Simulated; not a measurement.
Consider KTaO3 in the cubic perovskite structure (space group Pm-3m, No. 221; a = 4.0244 Å). Axes: x, y, z lie along the cube axes.

The values are results of PBE/PAW, without spin-orbit coupling, not measurements.

Strains are applied to the cell and any free atomic positions relax; under biaxial strain the out-of-plane vector relaxes too.

One change was made to it. Results:

The volume per atom decreases by 0.32 Å³, from 13.04 Å³ to 12.72 Å³; the band gap is still 2.16 eV; the pressure (mean of the normal stresses, compression positive) grows by 4.84 GPa, from 0.01 GPa to 4.85 GPa.

**Question.** What was done to the base?
A) biaxial strain −0.50 %, plane normal [111], relaxed out of plane
B) biaxial strain −2.50 %, plane normal [111], relaxed out of plane
C) biaxial strain −2.00 %, plane normal [111], relaxed out of plane

**Answer.** C, biaxial strain −2.00 %, plane normal [111], relaxed out of plane. For comparison, the pressure in the other runs: biaxial strain −2.50 %, plane normal [111], relaxed out of plane gives 6.13 GPa; biaxial strain −0.50 %, plane normal [111], relaxed out of plane gives 1.18 GPa.

With Ta present, leaving out spin-orbit coupling can change the band edges. Whether these cells are dynamically stable was not tested.
